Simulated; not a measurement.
# The (0001) surface of wurtzite CdS, Cd-terminated, F on every top atom (bottom of the slab: 2 H on 4 bottom sites)

Computed with PBE (plane waves to 420 eV, PAW).

Set-up: 38 atoms, 14.5 Å thick at the start with caps and adatoms; mesh 3x3x1; 0.025 eV smearing; dipole correction on; 8 atoms held, the rest relaxed; held to the start's symmetry, so lower structures may exist; no spin (no spin-polarised run to compare, though such a face may carry moments), no spin-orbit, no U. The slab shows no gap over 0.04 eV on its mesh. It is one candidate, not shown to be the stable structure of the face.

```yaml
work_function_of_the_top_face: 10.36 eV
energy_released_by_relaxation: 0.77 eV
cost: roughly 16 core-minutes
```
